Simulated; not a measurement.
For Ni3Ge (Pm-3m, No. 221; start mp-21008), PBE (PAW) gives:

| Property | Result |
|---|---|
| equilibrium lattice constant a | 3.578 Å |
| enthalpy of formation | -0.284 eV/atom |

### Question
What does PBE-D3(BJ) (PAW) give for the same quantities?

### Answer

- lattice constant a: 3.536 Å (decreases by 1.2 %)
- formation enthalpy: -0.342 eV/atom (moves by -0.058 eV/atom)

Changes are worked out from the printed values.

Unless a cell is named, each level is at its own relaxed cell (PBE 11.45, PBE-D3(BJ) 11.05 Å³/atom).

The crystal itself was run without spin with PBE, PBE-D3(BJ).

Caveats: the relaxation could not lower the start's symmetry, so the cell can be a saddle point above a distorted one (PBE, PBE-D3(BJ)). The program's density-functional and Hartree–Fock values are scalar-relativistic unless marked +SOC, with PAW data made under PBE.

A start named mp-… is a Materials Project structure, which can be a computed phase never made.

The program is an electronic-structure code.
